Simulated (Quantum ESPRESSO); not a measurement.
The steps of a band-structure calculation for In2AgSe4 (I-4, 7 atoms in the cell) with Quantum ESPRESSO.

Computed with PBEsol, GBRV 1.5 ultrasoft (PBESOL) pseudopotentials (plane waves; Quantum ESPRESSO 7.5), without spin polarisation. The scf step samples only the Γ point, which is too coarse for the density of such a small cell: the steps and their order are sound, but the band energies below are not converged. For usable bands, take a denser mesh in step 1, such as 4 4 4, and check its convergence.

Step 1 (scf):

```fortran
&control
 calculation = 'scf'
 prefix = 'run'
 outdir = './tmp/'
 pseudo_dir = './'
 tprnfor = .true.
 tstress = .true.
/
&system
 ibrav = 7
 celldm(1) = 11.2907923412
 celldm(3) = 1.953496584840
 nat = 7
 ntyp = 3
 ecutwfc = 40
 ecutrho = 320
 occupations = 'smearing'
 smearing = 'marzari-vanderbilt'
 degauss = 0.0036749
/
&electrons
 conv_thr = 1e-10
/
ATOMIC_SPECIES
In   114.8180  in_pbesol_v1.4.uspp.F.UPF
Ag   107.8682  ag_pbesol_v1.4.uspp.F.UPF
Se    78.9710  se_pbesol_v1.uspp.F.UPF
ATOMIC_POSITIONS alat
In    0.0000000000    0.5000000000    0.4883741462
In    0.0000000000    0.0000000000    0.0000000000
Ag    0.0000000000    0.0000000000    0.9767482924
Se    0.2310700000    0.2688900000    1.2397280027
Se   -0.2311100000    0.2689300000   -0.2629797102
Se   -0.7310700000    0.2311100000    0.2629797102
Se   -0.2688900000    0.2310700000    0.7137685822
K_POINTS automatic
1 1 1  0 0 0
```

Step 2 (bands):

```fortran
&control
 calculation = 'bands'
 prefix = 'run'
 outdir = './tmp/'
 pseudo_dir = './'
 verbosity = 'high'
/
&system
 ibrav = 7
 celldm(1) = 11.2907923412
 celldm(3) = 1.953496584840
 nat = 7
 ntyp = 3
 ecutwfc = 40
 ecutrho = 320
 occupations = 'smearing'
 smearing = 'marzari-vanderbilt'
 degauss = 0.0036749
 nbnd = 44
/
&electrons
 conv_thr = 1e-10
 startingwfc = 'random'
 diago_thr_init = 1.0d-6
 diagonalization = 'cg'
/
ATOMIC_SPECIES
In   114.8180  in_pbesol_v1.4.uspp.F.UPF
Ag   107.8682  ag_pbesol_v1.4.uspp.F.UPF
Se    78.9710  se_pbesol_v1.uspp.F.UPF
ATOMIC_POSITIONS alat
In    0.0000000000    0.5000000000    0.4883741462
In    0.0000000000    0.0000000000    0.0000000000
Ag    0.0000000000    0.0000000000    0.9767482924
Se    0.2310700000    0.2688900000    1.2397280027
Se   -0.2311100000    0.2689300000   -0.2629797102
Se   -0.7310700000    0.2311100000    0.2629797102
Se   -0.2688900000    0.2310700000    0.7137685822
K_POINTS crystal_b
13
  0.00000000   0.00000000   0.00000000   7  ! G
  0.00000000  -0.50000000   0.50000000   2  ! X
  0.13102214  -0.50000000   0.50000000   4  ! Y
  0.31551107  -0.31551107   0.31551107   7  ! S
  0.00000000   0.00000000   0.00000000   5  ! G
 -0.50000000  -0.50000000  -0.50000000   4  ! Z
 -0.31551107  -0.68448893  -0.31551107   3  ! S1
  0.00000000  -0.50000000   0.00000000   5  ! N
 -0.25000000  -0.75000000   0.25000000   3  ! P
 -0.50000000  -0.86897786  -0.13102214   5  ! Y1
 -0.50000000  -0.50000000  -0.50000000   1  ! Z
  0.00000000  -0.50000000   0.50000000   3  ! X
 -0.25000000  -0.75000000   0.25000000   1  ! P
```

Step 3 (bands.x):

```fortran
&bands
 prefix = 'run'
 outdir = './tmp/'
 filband = 'bands.dat'
 lsym = .false.
/
```

Output of bands (abridged):

```
     Atomic positions and unit cell read from directory:
     ./tmp/run.save/
     G-vector sticks info
     --------------------
     sticks:   dense  smooth     PW     G-vecs:    dense   smooth      PW
     Sum        3555    1787    507               135855    48041    7279

     bravais-lattice index     =            7
     lattice parameter (alat)  =      11.2908  a.u.
     unit-cell volume          =    1405.9048 (a.u.)^3
   [... lines left out ...]

     Smooth grid:    48041 G-vectors     FFT dimensions: (  60,  60,  60)

     The potential is recalculated from file :
     ./tmp/run.save/charge-density

     Band Structure Calculation
     CG style diagonalization

     ethr =  1.00E-06,  avg # of iterations = 29.3

     End of band structure calculation

          k = 0.0000 0.0000 0.0000 (  5987 PWs)   bands (ev):

   -85.8862 -49.4627 -49.3596 -49.3596  -9.3560  -9.3560  -9.3424  -9.1208
    -9.1204  -9.1022  -9.1013  -9.0979  -9.0036  -8.9787  -7.7907  -6.6100
    -6.6100  -6.5654  -0.6509   0.4888   1.1524   1.2517   1.2517   1.3782
     1.6811   2.2528   2.3477   2.3477   2.3639   3.1890   3.4405   3.4404
     5.1059   5.1253   5.1253   5.8431   7.7271   8.0070   9.7350   9.7350
    10.0966  10.5608  10.6946  10.6946

          k =-0.0714-0.0714 0.0000 (  5998 PWs)   bands (ev):

   -85.8863 -49.4626 -49.3597 -49.3596  -9.3580  -9.3549  -9.3414  -9.1215
    -9.1212  -9.1043  -9.1042  -9.0952  -9.0033  -8.9785  -7.7673  -6.6251
    -6.6230  -6.5635  -0.6311   0.4521   1.1458   1.2447   1.2617   1.3925
     1.6313   2.1955   2.2405   2.4102   2.5851   3.1199   3.4367   3.5434
     4.7993   5.0671   5.1158   6.1500   7.7781   8.1235   9.6690   9.7336
    10.0254  10.5899  10.6270  10.7863

   [... 48 blocks of this kind left out ...]
```

Output of bands.x (abridged):

```
     Reading xml data from directory:

     ./tmp/run.save/

     G-vector sticks info
     --------------------
     sticks:   dense  smooth     PW     G-vecs:    dense   smooth      PW
     Sum        3555    1787    507               135855    48041    7279

     Reading collected, re-writing distributed wavefunctions
     high-symmetry point:  0.0000 0.0000 0.0000   x coordinate   0.0000
     high-symmetry point: -0.5000-0.5000 0.0000   x coordinate   0.7071
     high-symmetry point: -0.3690-0.6310 0.0000   x coordinate   0.8924
     high-symmetry point:  0.0000-0.6310 0.0000   x coordinate   1.2614
     high-symmetry point:  0.0000 0.0000 0.0000   x coordinate   1.8924
     high-symmetry point:  0.0000 0.0000-0.5119   x coordinate   2.4043
   [... 2 lines left out ...]
     high-symmetry point: -0.5000-0.5000-0.2560   x coordinate   3.5608
     high-symmetry point: -0.3690-0.3690-0.5119   x coordinate   3.8768
     high-symmetry point:  0.0000 0.0000-0.5119   x coordinate   4.3986
     high-symmetry point: -0.5000-0.5000 0.0000   x coordinate   4.3986
     high-symmetry point: -0.5000-0.5000-0.2560   x coordinate   4.6546

     Plottable bands (eV) written to file bands.dat.gnu
     Bands written to file bands.dat

   JOB DONE.
```

The starting cell comes from a database of computed structures (which also holds hypothetical and non-ambient phases and stackings), without a prior relaxation at this level.
